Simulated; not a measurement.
Base system: CdTe in the zinc blende structure (space group F-43m, No. 216; a = 6.6180 Å).

The other end (x = 1) is HgTe in the zinc blende structure (space group F-43m, No. 216): 36.77 Å³/atom, gap zero.

Computed with an electronic-structure code, PBE, PAW, cutoff 420 eV, without spin-orbit coupling.

Modification: Hg replaces 25.0 % of the Cd, ordered in a cell of 8 atoms (starting symmetry Amm2) and fully relaxed.

Tabulated Pauling electronegativity and covalent radius: Cd 1.69, 1.44 Å; Hg 2.00, 1.32 Å.

Starting cell:

```yaml
crystal:
  lattice:
    - [0.00000, -3.31312, -3.31312]
    - [-6.62623, 3.31312, -3.31312]
    - [6.62623, 3.31312, -3.31312]
  atoms:
    - { symbol: Te, position: [0.50000, 0.62500, 0.37500] }
    - { symbol: Te, position: [0.00000, 0.62500, 0.87500] }
    - { symbol: Te, position: [0.00000, 0.12500, 0.37500] }
    - { symbol: Te, position: [0.50000, 0.12500, 0.87500] }
    - { symbol: Cd, position: [0.00000, 0.00000, 0.00000] }
    - { symbol: Hg, position: [0.50000, 0.00000, 0.50000] }
    - { symbol: Cd, position: [0.50000, 0.50000, 0.00000] }
    - { symbol: Cd, position: [0.00000, 0.50000, 0.50000] }
```

Problem. Estimate the effect on the mean first-shell distances.

Solution. The mean first-shell distances comes out as Cd–Te 2.867 Å (end compound 2.866 Å), Hg–Te 2.877 Å (end compound 2.880 Å).

Problem. How does this affect the deviation of the volume from the linear?

Solution. The deviation of the volume from the linear (Vegard-type) interpolation is 0.0 %.

These are small ordered cells, not random alloys; other orderings at the same x differ. Spin-orbit coupling, missing from the scalar runs, can matter with Hg and Te. Stability against distortions was not tested. All final runs are without spin polarisation. HgTe is a zero-gap semimetal in experiment too, whereas a zero or small gap of Cd3HgTe4 can be the functional's error.
